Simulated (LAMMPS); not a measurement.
MD of Si (diamond structure) with 10 % of Si sites Ge at zero pressure over temperature, 1728 atoms; each row names its start.

Computed with classical MD, pair style tersoff, file SiCGe.tersoff (SiCGe.tersoff-Si(D)-Ge); code LAMMPS.

```
T (K), start                                                 state                    volume                  enthalpy  first peak of g(r), Ge-Si  coordination number of Ge by Si
-------------  ---------------------------------------------------  ------------------------  ------------------------  -------------------------  -------------------------------
300, crystal                   crystal; no diffusion seen in 30 ps  20.3942 ± 0.0004 Å³/atom  -4.4714 ± 0.0001 eV/atom         2.39 Å, height 8.6         3.52 (counted to 3.10 Å)
1150, crystal                  crystal; no diffusion seen in 30 ps  20.7398 ± 0.0008 Å³/atom  -4.2454 ± 0.0004 eV/atom         2.40 Å, height 4.5         3.62 (counted to 3.06 Å)
1560, melt     slow or partial motion within 60 ps, no clear phase      20.76 ± 0.07 Å³/atom    -3.840 ± 0.005 eV/atom         2.43 Å, height 3.2         3.77 (counted to 2.94 Å)
1880, melt     slow or partial motion within 60 ps, no clear phase      20.96 ± 0.05 Å³/atom    -3.753 ± 0.005 eV/atom         2.44 Å, height 3.1         3.76 (counted to 2.94 Å)
2290, melt                                                  liquid      20.75 ± 0.04 Å³/atom    -3.567 ± 0.003 eV/atom         2.49 Å, height 2.7         3.95 (counted to 2.98 Å)
```

Caution (rows 300, crystal; 1150, crystal): the random arrangement on this lattice is imposed, and need not be a phase that exists in equilibrium. The two rows have different random arrangements, so their coordination numbers of Ge by Si (3.52 and 3.62) differ by the draw, not by temperature.

Caution (rows 1150, crystal; 2290, melt): a run this short can hold a crystal over, or a liquid under, the potential's own melting point, which these runs don't give.

Caution (rows 1560, melt; 1880, melt): enthalpy drifts during the constant-pressure average: a transition or slow ageing; fluctuation values are void.

States go by the mean squared displacement: a species diffuses where it passes 1.5 Å², still rises and gives D over 1e-6 cm²/s; a crystal has left its structure where atoms lie 0.35 Å off their sites on average or a cubic box changes its shape by 3 %, or the axial ratios of another lie 8 % off the starting cell's, which the potential's own relaxation can also do.

The ± values are statistical; the model's systematic error is not in them.
